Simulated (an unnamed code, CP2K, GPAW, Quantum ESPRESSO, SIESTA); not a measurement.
**Code comparison for Rb (Im-3m, 1 atom in the cell)**

Self-consistent single point.

```
Rb
1.0
   -2.78262     2.78262     2.78262
    2.78262    -2.78262     2.78262
    2.78262     2.78262    -2.78262
Rb
1
Cartesian
  0.00000   0.00000   0.00000
```

All programs got the same cell, k-point mesh and kind of occupations (in the unnamed code's words: kpoints.mp_grid.grid = 11 11 11; scf.occupations.method = gaussian; scf.occupations.width = 0.02 Ry); potentials, basis and cutoffs are each program's usual ones.

```
code                                                                                                                                model  pressure (GPa)  k-points       cutoff
----------------  -----------------------------------------------------------------------------------------------------------------------  --------------  --------  -----------
CP2K                                                              PBE, GPW, DZVP-MOLOPT-SR-GTH basis, GTH-PBE potentials (GTH_POTENTIALS)            0.25       666  grid 500 Ry
Quantum ESPRESSO                                                                                PBE, PSlibrary PAW (PBE) pseudopotentials            0.17        56        40 Ry
unnamed                                                                                                                    PBE, PAW files            0.18        56      30.9 Ry
GPAW                                                                                         PBE, GPAW PAW datasets PBE (gpaw-data 1.0.1)            0.17        56       600 eV
SIESTA            GGA PBE, numerical atomic orbitals DZP, PseudoDojo PBE standard norm-conserving potentials (rewritten from UPF to PSML)            0.40       666  grid 350 Ry
```

The spread over the programs that give each value: pressure within 0.23 GPa.

The starting cell has typed, rounded lattice constants, without a prior relaxation at this level. Its lattice was rescaled by a random factor within 2.5 % of one.

### Question
Why do the programs differ, and what cannot be compared?

### Answer
Differences of this kind can come from the potentials, where these differ, and from what each basis and cutoff leave unconverged. The zero of total energies and Fermi levels follows the potentials and each program's conventions, so they are not compared here. CP2K and SIESTA use small atom-centred bases, whose incompleteness enters pressures, forces and empty levels differently from a plane-wave cutoff. The unnamed code's pressure is given at a fixed set of plane waves, as the other plane-wave codes print theirs. The programs reduce the same mesh by symmetry to different extents, which changes the work and not the result.

Left out of this page: ABINIT (with a known weakness of the program); Elk and FLEUR (not drawn, or without a comparable value).

The unnamed code is a program for electronic structure.

Keys are those of the unnamed code.
